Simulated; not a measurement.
**Input and output of a self-consistent single point for BaMnO3 (P6_3/mmc, 10 atoms in the cell) (unnamed code)**

Computed with PBEsol, default PAW files made with PBE (plane waves; the unnamed code).

Input as run:

Unnamed-code input:
```yaml
crystal:
  lattice:
    - [5.69910000, 0.00000000, 0.00000000]
    - [-2.84955000, 4.93556500, 0.00000000]
    - [0.00000000, 0.00000000, 4.81480000]
  atoms:
    - { symbol: O, position: [0.14950000, 0.29900000, 0.25000000] }
    - { symbol: O, position: [0.85050000, 0.14950000, 0.75000000] }
    - { symbol: O, position: [0.70100000, 0.85050000, 0.25000000] }
    - { symbol: O, position: [0.85050000, 0.70100000, 0.75000000] }
    - { symbol: O, position: [0.14950000, 0.85050000, 0.25000000] }
    - { symbol: O, position: [0.29900000, 0.14950000, 0.75000000] }
    - { symbol: Ba, position: [0.33333300, 0.66666700, 0.75000000] }
    - { symbol: Ba, position: [0.66666700, 0.33333300, 0.25000000] }
    - { symbol: Mn, position: [0.00000000, 0.00000000, 0.00000000], spin: 4.0 }
    - { symbol: Mn, position: [0.00000000, 0.00000000, 0.50000000], spin: 4.0 }
basis:
  ecutwfc: 420.0 eV
kpoints:
  mp_grid: { grid: [5, 5, 5] }
hamiltonian:
  xc: pbesol
  pseudopotentials: { kind: paw }
magnetization:
  spin_polarized: true
scf:
  occupations: { method: gaussian, width: 0.05 eV }
output:
  forces: true
  eigenvalues: true
  stress: true
```

Output, abridged:

```
WARN the atoms were moved onto the symmetric positions of the space group found under crystal.symmetry.tolerance 1.0e-5 (fractional …
WARN dft: RAYON_NUM_THREADS=1 ignored (pool sized by the plan → 1); use --threads N
Pseudopotentials: kind: paw
Pseudopotential: O, paw, valence charge 6
Pseudopotential: Ba, paw, valence charge 10
Pseudopotential: Mn, paw, valence charge 15
Crystal: 10 atoms, lattice volume = 135.432 Å³
Basis set: ecut = 420 eV, 2645 PW (Γ), exchange–correlation on 80×80×72 points (8 copies of the dense FFT grid, shifted against one another)
Bands: 57, of which v1, the nominal top of the filled ones, is band 43 counted from 1 (42 counted from 0)
Symmetry: 24 space group operations
Space group: P63/mmc (ITA 194), of the structure as read, at distance tolerance 5.1e-5 Å
Magnetic group: BNS 194.263 (UNI 1493), of the structure as read, at distance tolerance 5.1e-5 Å
k-points: 15 of 125
PAW frozen core: O, regenerated for the run's functional, and the local potential with it
PAW frozen core: Ba, regenerated for the run's functional, and the local potential with it
PAW frozen core: Mn, regenerated for the run's functional, and the local potential with it
Initial density: superposition of atomic densities (chi_scale 0.1, normalization cell, long waves kept (reshape's long-wave potential 0.01 eV rms))
Starting moments: Σ|m| = 8 μB on 2 of 10 sites
Initial wavefunctions: pseudopotential atomic-orbital guess
Eigensolver: davidson
Functional: x = pbesol(κ = 0.804, μ = 0.12345679012345678), c = pbesol(β = 0.046)
SCF iter   1: F=—  HF=-22836.401732 eV  |F-HF|=—  |Δ(HF+E_count)|=         —  Δρ=5.15e-2 (↑5.15e-2 ↓4.93e-2)  dr2=4.66e0  dr2_m=1.74e0  M=5.976 μB ∫|m|=6.248 μB  β_m=0.30  ethr=3.10e-3  ⟨swp⟩=8.0  Hψ=7348  notcnv=0  defer=9
Mixer restart at iter 1: flushing history
all-band conjugate gradients solve this SCF's bands
preconditioner: auto → Resta (q_TF=auto, 2.529 Å⁻¹)
spin=Collinear: Resta preconditioning applied to the charge; magnetization (m = ρ↑ − ρ↓) channel mixes plain (no charge-response kernel on spin).
SCF iter   2: F=—  HF=-22835.668910 eV  |F-HF|=—  |Δ(HF+E_count)|=   7.33e-1  Δρ=3.48e-2 (↑3.48e-2 ↓3.13e-2)  dr2=1.58e0  dr2_m=9.17e-1  M=5.984 μB ∫|m|=6.231 μB  β_m=0.56  ethr=3.10e-3  ⟨swp⟩=2.5  Hψ=2821  notcnv=0  defer=210
   [... lines left out ...]
SCF iter   9: F=—  HF=-22835.836976 eV  |F-HF|=—  |Δ(HF+E_count)|=   1.02e-5  Δρ=5.07e-5 (↑5.07e-5 ↓2.59e-5)  dr2=8.56e-6  dr2_m=3.30e-7  M=5.967 μB ∫|m|=6.086 μB  β_m=0.90  ethr=1.10e-7  ⟨swp⟩=2.4  Hψ=2762  notcnv=0  defer=210
SCF iter  10: F=—  HF=-22835.836975 eV  |F-HF|=—  |Δ(HF+E_count)|=   6.40e-7  Δρ=7.87e-6 (↑7.87e-6 ↓5.79e-6)  dr2=2.55e-7  dr2_m=2.96e-9  M=5.967 μB ∫|m|=6.086 μB  β_m=0.95  ethr=9.95e-9  ⟨swp⟩=1.9  Hψ=2410  notcnv=0  defer=210
SCF iter  11: F=—  HF=-22835.836975 eV  |F-HF|=—  |Δ(HF+E_count)|=   1.47e-8  Δρ=9.68e-7 (↑9.68e-7 ↓7.23e-7)  dr2=2.39e-9  dr2_m=1.37e-10  M=5.967 μB ∫|m|=6.086 μB  β_m=0.97  ethr=2.96e-10  ⟨swp⟩=2.2  Hψ=2850  notcnv=0  defer=210
SCF iter  12: F=-22835.836975 eV  HF=-22835.836975 eV  |F-HF|=1.06e-9  |Δ(HF+E_count)|=  5.35e-10  Δρ=6.27e-7 (↑5.21e-7 ↓6.27e-7)  dr2=1.35e-9  dr2_m=1.13e-11  M=5.967 μB ∫|m|=6.086 μB  ethr=2.78e-12  ⟨swp⟩=10.9  Hψ=8181  notcnv=0
SCF 1 converged in 12 iterations: F = -22835.836975 eV  dr2 = 1.35e-9
WARN: an SCF from antiferromagnetic starting moments (0.00, 0.00, 0.00, 0.00, 0.00, 0.00, 0.00, 0.00, -4.00, 4.00 Bohr magnetons, atom by atom) was not made, …
SCF converged after 12 iterations
Magnetization: 5.9665 μB (45.9833 up, 40.0167 down)
Absolute magnetization: 6.0948 μB (∫|ρ↑−ρ↓|, with the PAW one-centre terms)
Spin contamination: 0.0655 ħ² per cell (⟨S²⟩ above its minimum at these occupations)
Per-site moments (μB) at R_I (Å): [(0.06227114428783039, 0.7855590589739392), (0.062271144287830406, 0.7855590589739393), (0.062271144287830205, 0.7855590589739393), (0.062271144287830475, 0.7855590589739392), (0.06227114428783027, [...]
Free energy (F): -22835.836975 eV
Harris-Foulkes:  -22835.836975 eV  (|F-HF|=1.06e-9)
Internal energy: -22835.835404 eV  (E = F + TS)
E sigma→0 (E₀):  -22835.836190 eV
Entropy (-TS):   -0.001571 eV (-0.157 meV/atom)
Fermi energy:    10.051859 eV
--- Per-component energies (eV) ---
  E_band       = -614.185635
  E_kinetic    = 1989.028432
  E_local      = -9174.795057  (includes V_loc(G=0)·N_el)
  E_nonlocal   = 883.683602
  E_hartree    = 3838.645141
  E_xc         = -1000.474962
  E_vxc        = -1127.456942  (∫ρ·V_xc dr)
  E_paw        = -13723.734511  (= ΣΔE_a)
  E_vpaw       = -861.951279  (= ΣTr[D̂ρ^β])
  E_aug_tail   = 0.014429  (compensation charges beyond the density's cutoff)
  E_ewald      = -5649.056374
  E_core_change = 0.853894  (= ΣΔE_core)
  E_smearing   = -0.001571  (= −TS)
  E_closure    = -0.000000  (closes the sum)
  Σ components = -22835.836975   (vs F -22835.836975, Δ=0.00e0)
   [... lines left out ...]
--- Stress (GPa, compression-positive) ---
       -3.269204       0.000000       0.000000
        0.000000      -3.269204       0.000000
        0.000000       0.000000       0.222238
  P = ⅓ Tr σ = -2.1054 GPa (-21.054 kbar)
  The stress holds the Pulay correction. Without it, at fixed plane waves, as pw.x and ABINIT print it: P = -2.6911 GPa
--- Band table (eV; the first three rows and the last of 30) ---
  k-point 0 ↑: bands = ["-71.0823", "-71.0076", "-40.2716", "-39.8822", "-39.8822", "-39.8085", "-39.8085", "-39.7185", "-15.9739", "-15.7943", "-8.5258", "-7.3074", "-7.2848", "-7.2848", "-7.1779", "-7.1779", "-1.6148", "-1.6148", "-1.4778", [...]
  k-point 1 ↑: bands = ["-71.0752", "-71.0148", "-40.2199", "-39.8752", "-39.8752", "-39.8156", "-39.8156", "-39.7725", "-15.9530", "-15.8075", "-8.4372", "-7.4658", "-7.2668", "-7.2668", "-7.1801", "-7.1801", "-1.5813", "-1.5813", "-1.3807", [...]
  k-point 2 ↑: bands = ["-71.0566", "-71.0335", "-40.0835", "-39.9126", "-39.8568", "-39.8568", "-39.8341", "-39.8341", "-15.9018", "-15.8462", "-8.1861", "-7.8234", "-7.2271", "-7.2271", "-7.1939", "-7.1939", "-1.4720", "-1.4720", "-1.2836", [...]
  k-point 14 ↓: bands = ["-68.0531", "-68.0282", "-37.2307", "-37.0441", "-36.8996", "-36.8996", "-36.8728", "-36.8728", "-15.8624", "-15.8516", "-8.0675", "-7.6293", "-7.2925", "-7.2677", "-7.0550", "-7.0509", "-1.1848", "-1.1526", "-1.0759", [...]
```

The run converged in 12 iterations.

The starting cell comes from a database of published, mostly measured structures (it also holds non-ambient and calculated ones), without a prior relaxation at this level. The magnetic order is the one reached from the typed start; others were not searched systematically. The program warned that, by what it read of turns of the moments, another magnetic order lies lower. The unnamed code's pressure includes its estimate of the finite-basis (Pulay) stress. Without the estimate this run gives -2.69 GPa.
